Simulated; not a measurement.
Take BAs in the zinc blende structure (space group F-43m, No. 216; a = 4.784 Å) as the base.

Structures relaxed with r2SCAN (PAW; 500 eV plane waves; without spin-orbit coupling).

Base:

Simulated powder pattern, Mo Kα, λ = 0.71073 Å (kinematic, ideal powder, no thermal factors, no anomalous dispersion; the 14 strongest lines at most, above 2 %, up to 2θ = 40°):

```
2θ (°)  I/Imax (%)    hkl
------  ----------  -----
14.78          100  (111)
17.09           41  (200)
24.26           45  (220)
28.53           48  (311)
29.82           11  (222)
34.57          7.5  (400)
37.79           19  (331)
38.81           14  (420)
```

After one change:

Simulated powder pattern, Mo Kα, λ = 0.71073 Å (kinematic, ideal powder, no thermal factors, no anomalous dispersion; the 14 strongest lines at most, above 2 %, up to 2θ = 40°):

```tsv
2θ (°)	I/Imax (%)
7.25	10
9.54	6.4
11.37	4.8
12.96	6.7
15.19	100
16.85	3.3
17.54	12
17.56	24
24.92	46
29.31	45
30.64	7.5
35.54	5.1
38.84	18
39.90	10
```

Problem. What was done to the base?
A) x(P) = 0.5, 8 atoms, Cm
B) x(P) = 0.25, 8 atoms, Cm
C) x(P) = 0.25, 8 atoms, P-4m2
D) x(P) = 0.667, 6 atoms, I-4m2

Solution. A, x(P) = 0.5, 8 atoms, Cm. Its volume per atom is 12.64 Å³ against 13.69 Å³, and its space group is Cm (No. 8).

Each cell is one ordered arrangement of few atoms, which overstates ordering effects compared with a random alloy. No phonon test of stability was made.
